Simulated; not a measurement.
Base system: ScCu$_{2}$ (space group I4/mmm, No. 139; a = 3.2515 Å, c = 8.2424 Å; a cell from a computed database, its experimental status unchecked).

Computed with PBEsol, without spin-orbit coupling.

Before the change:

- Pressure: 0.0 GPa

It is then changed as follows: the cell is scaled by 0.9638 in all directions, atoms relaxed at fixed cell.

Q: Predict the new pressure and energy relative to the base.

A: The pressure (mean of the normal stresses, compression positive) goes from zero to 16.3 GPa; the energy grows by 70 meV/atom.

The cells carry an imposed strain or load. Stability against distortions was not tested. The final runs are not spin-polarised.
